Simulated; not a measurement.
Starting structure for S on the (0001) surface of wurtzite GaN (2x2 Ga adatom at T4; a constructed slab, bottom: 3 H on 4 bottom sites), one in a cell of 36 Å², started at the site 'over Ga at depth 1.7 Å #2'.

Host crystal: wurtzite GaN, with a band gap (PBE, scalar-relativistic without spin-orbit coupling).

```xyz
45
Lattice="6.4370 0.0000 0.0000 -3.2185 5.5746 0.0000 0.0000 0.0000 33.0000" Properties=species:S:1:pos:R:3 pbc="T T T"
N      1.6122     0.9274    10.6611
N      4.8248     0.9274    10.6603
N      0.0000     3.7198    10.6603
N      3.2184     3.7164    10.5875
Ga    -0.0003     1.8583    11.2864
Ga     3.2187     1.9411    11.2487
Ga    -1.6809     4.6038    11.2487
Ga     1.6808     4.6041    11.2498
N      0.0000     1.8582    13.2295
N      3.2185     1.8582    13.2295
N     -1.6092     4.6455    13.2295
N      1.6092     4.6455    13.2295
Ga     1.6092     0.9291    13.8758
Ga     4.8277     0.9291    13.8758
Ga     0.0000     3.7164    13.8758
Ga     3.2185     3.7164    13.8758
N      1.6071     0.9303    15.8424
N      4.8298     0.9255    15.8438
N      0.0042     3.7164    15.8438
N      3.2142     3.7188    15.8457
Ga    -0.0022     1.8595    16.4980
Ga     3.2206     1.8598    16.4923
Ga    -1.6096     4.6428    16.4923
Ga     1.6095     4.6453    16.5162
N     -0.0048     1.8610    18.4567
N      3.2233     1.8605    18.4533
N     -1.6088     4.6402    18.4533
N      1.6089     4.6456    18.5089
Ga     1.6097     0.9288    19.1122
Ga     4.8272     0.9585    19.1310
Ga    -0.0257     3.7021    19.1310
Ga     3.2442     3.7015    19.1292
N      1.6096     0.9289    21.0027
N      4.8278     0.9568    21.1295
N     -0.0240     3.7025    21.1295
N      3.2430     3.7022    21.1283
Ga     0.0255     1.8435    21.8924
Ga     3.1932     1.8435    21.8923
Ga    -1.6092     4.6747    21.8923
Ga     1.6097     4.6452    21.4372
H      1.5964     0.9365     9.6352
H      4.8405     0.9363     9.6345
H      0.0001     3.7017     9.6345
Ga     1.6093     0.9291    23.5817
S      3.1932     1.8435    25.0218
```

Calculation: PBE (plane waves to 420 eV, PAW).

Model: 45-atom slab, 13.9 Å thick at the start with caps and adatoms under the adsorbate (thin: gaps and levels are the slab's own), 4x4x1 mesh, Fermi-Dirac 0.01 eV, dipole correction, 23 atoms held, the rest relaxed; no symmetry held; spin-polarised, no spin-orbit, no U, no dispersion correction. Held atoms (counted from 1): 1, 2, 3, 4, 5, 6, 7, 8, 9, 10, 11, 12, 13, 14, 15, 16, 17, 18, 19, 20, 41, 42, 43.

Problem. Which atoms move most when this structure relaxes, how far, and what energy is gained?

Solution. the energy falls by 1.95 eV. The run ends with a moment of 0.0 μB a cell, a value that depends on the mesh. At the end it is bonded to 2 Ga. In PBE it is, or lies within 0.03 eV of, the lowest of the starts that converged. Moves over a fifth of the largest (Å, atoms counted from 1):

| atom | Δx | Δy | Δz |
|---|---|---|---|
| S45 | 0.01 | 0.01 | -0.94 |
| Ga44 | -0.35 | -0.20 | 0.15 |

Path of the relaxation:

| step | E − E_final (eV) |
|---|---|
| 1 | 1.947 |
| 2 | 1.207 |
| 3 | 0.702 |
| 4 | 0.326 |
| 5 | 0.076 |
| 6 | 0.024 |
| 7 | 0.001 |
| 8 | 0.000 |
